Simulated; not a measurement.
## rock-salt BaO (1 1 0) on cubic SrTiO3 (1 1 0) (film strained to the substrate, started from cuts of the bulks and a machine-learned relaxation; metallic at this level, with no gap by band count; slabs Sr4Ti4O14 and Ba6O6, which can lie off the formulas)

A periodic stack without vacuum, rock-salt BaO (1 1 0) on cubic SrTiO3 (1 1 0) (film strained to the substrate, started from cuts of the bulks and a machine-learned relaxation; metallic at this level, with no gap by band count; slabs Sr4Ti4O14 and Ba6O6, which can lie off the formulas): substrate slab Sr4Ti4O14, film Ba6O6, surface cells [[0, 1], [-1, 0]] and [[1, 0], [0, 1]], film strained by -0.1 and -0.1 %, outermost planes O/O and BaO/BaO as cut, which need not be the usual terminations and can put a slab off its formula.

The start was prepared with a machine-learned potential, and the result is one local minimum, with the in-plane cell held and forces under 0.04 eV/Å; the film can end far from its bulk form.

Level of theory: PBE (plane waves to 420 eV, PAW). No spin–orbit coupling; the runs are not spin-polarised; PBE gaps are too small against experiment. Its k-point mesh 4×6×1, Fermi–Dirac width 0.05 eV.

```
Quantity                                                                                    Value
--------------------------------------------------------------------------------  ---------------
interface area                                                                            21.9 Å²
period                                                                                    24.97 Å
heights between the nearest atoms of the two slabs at the two interfaces          1.47 and 2.28 Å
Ba–O contacts across the interfaces within 1.22 times the sum of covalent radii    7, mean 2.79 Å
Ba–Sr contacts across the interfaces within 1.22 times the sum of covalent radii   6, mean 4.22 Å
Ba–Ti contacts across the interfaces within 1.22 times the sum of covalent radii   4, mean 3.90 Å
O–Sr contacts across the interfaces within 1.22 times the sum of covalent radii    1, mean 3.02 Å
```

```
CELL_PARAMETERS angstrom
      5.56747    -0.00016     0.00523
      0.00000     3.93714     0.04565
      2.80945    -0.04210    24.97830
ATOMIC_POSITIONS crystal
  Sr 0.23000 0.99631 0.09910
  Ti 0.73493 0.49937 0.09082
  O  0.49582 0.50340 0.04683
  O  0.01705 0.50343 0.04659
  O  0.72734 0.99908 0.10449
  Sr 0.67196 0.99230 0.21006
  Ti 0.17169 0.49173 0.21057
  O  0.94978 0.49584 0.15738
  O  0.44568 0.49581 0.15711
  O  0.16931 0.99230 0.21182
  Sr 0.11350 0.98531 0.32532
  Ti 0.61397 0.48526 0.32662
  O  0.39494 0.48904 0.26639
  O  0.89533 0.48890 0.26809
  O  0.61538 0.98563 0.32149
  Sr 0.56314 0.97757 0.45254
  Ti 0.06401 0.47851 0.43912
  O  0.82666 0.48218 0.37924
  O  0.32833 0.48237 0.37504
  O  0.06200 0.97885 0.43272
  O  0.28415 0.47531 0.48846
  O  0.80183 0.47511 0.49179
  Ba 0.47166 0.46627 0.62981
  Ba 0.01107 0.97147 0.55050
  Ba 0.38776 0.45319 0.79386
  Ba 0.93043 0.95978 0.71030
  Ba 0.30463 0.45381 0.95531
  Ba 0.84853 0.94898 0.86992
  O  0.49618 0.96981 0.57340
  O  0.96704 0.46521 0.63661
  O  0.42400 0.95756 0.72322
  O  0.89228 0.45445 0.78518
  O  0.34396 0.94713 0.87852
  O  0.81939 0.44327 0.92599
```
